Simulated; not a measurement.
Input and output of a self-consistent single point for CdTe (R3m, 2 atoms in the cell) (unnamed code).

Level of theory: PBE (plane waves, PAW; the unnamed code).

```xyz
2
Lattice="0.0000 3.2497 3.2497 3.2497 0.0000 3.2497 3.2497 3.2497 0.0000" Properties=species:S:1:pos:R:3 pbc="T T T"
Cd     0.0289     0.0289     0.0289
Te     1.6249     1.6249     1.6249
```

Reference input (self-consistent single point, DFT, PBE, plane waves, default PAW files): basis.ecutwfc = 420 eV; kpoints.mp_grid.grid = 7 7 7; hamiltonian.xc = pbe; hamiltonian.pseudopotentials = {kind: paw} (the program's default PAW files); scf.occupations.method = fermi_dirac; scf.occupations.width = 0.05 eV. This run's input differs from it in these lines:

Unnamed-code input:
```diff
@@ -13,3 +13,3 @@
   mp_grid:
-    grid: [7, 7, 7]
+    grid: [17, 17, 17]
 hamiltonian:
```

Output (repeated stretches shortened):

```
SCF iter   1: F=—  HF=-15235.309610 eV  |F-HF|=—  |Δ(HF+E_count)|=         —  Δρ=1.48e-3  dr2=3.75e-3  ethr=1.77e-3  ⟨swp⟩=6.0  Hψ=51090  notcnv=0
all-band conjugate gradients solve this SCF's bands
preconditioner: auto → none
SCF iter   2: F=—  HF=-15235.308806 eV  |F-HF|=—  |Δ(HF+E_count)|=   8.04e-4  Δρ=5.62e-4  dr2=2.25e-4  ethr=1.04e-5  ⟨swp⟩=2.0  Hψ=20935  notcnv=0
SCF iter   3: F=—  HF=-15235.308857 eV  |F-HF|=—  |Δ(HF+E_count)|=   5.16e-5  Δρ=2.15e-4  dr2=3.38e-5  ethr=6.24e-7  ⟨swp⟩=3.0  Hψ=19479  notcnv=0
SCF iter   4: F=—  HF=-15235.308886 eV  |F-HF|=—  |Δ(HF+E_count)|=   2.84e-5  Δρ=7.98e-5  dr2=5.21e-6  ethr=9.38e-8  ⟨swp⟩=2.0  Hψ=14850  notcnv=0
SCF iter   5: F=—  HF=-15235.308897 eV  |F-HF|=—  |Δ(HF+E_count)|=   1.17e-5  Δρ=2.04e-5  dr2=2.40e-7  ethr=1.45e-8  ⟨swp⟩=2.0  Hψ=15160  notcnv=0
SCF iter   6: F=-15235.308898 eV  HF=-15235.308898 eV  |F-HF|=1.09e-8  |Δ(HF+E_count)|=   1.09e-6  Δρ=2.70e-6  dr2=4.29e-9  ethr=2.78e-10  ⟨swp⟩=6.8  Hψ=48116  notcnv=0
SCF 1 converged in 6 iterations: F = -15235.308898 eV  dr2 = 4.29e-9
Free energy (F): -15235.308898 eV
Internal energy: -15235.308897 eV  (E = F + TS)
E sigma→0 (E₀):  -15235.308898 eV
Entropy (-TS):   -0.000001 eV (-0.001 meV/atom)
Fermi energy:    7.799750 eV
--- Forces (eV/Å), atoms counted from 1 ---
  atom   1  Cd    -0.14390692    -0.14390692    -0.14390692
  atom   2  Te     0.14389963     0.14389963     0.14389963
--- Stress (GPa, compression-positive) ---
        2.215074       0.459153       0.459153
        0.459153       2.215074       0.459153
        0.459153       0.459153       2.215074
  P = ⅓ Tr σ = 2.2151 GPa (22.151 kbar)
  The stress holds the Pulay correction. Without it, at fixed plane waves, as pw.x and ABINIT print it: P = 2.1785 GPa
```

The run converged in 6 iterations. Against the reference run the free energy falls by 1.2 meV/atom, the pressure stays at 2.22 GPa, the largest force stays at 0.249 eV/Å and the gap on the mesh moves little (0.725 to 0.726 eV).

The starting cell has typed, rounded lattice constants, without a prior relaxation at this level. Its lattice was rescaled by up to half a per cent. One atom was moved a little off its site on purpose. Spin-orbit coupling is off. The unnamed code's pressure includes its estimate of the finite-basis (Pulay) stress.

Cost on one core of a shared machine: roughly 40 s.
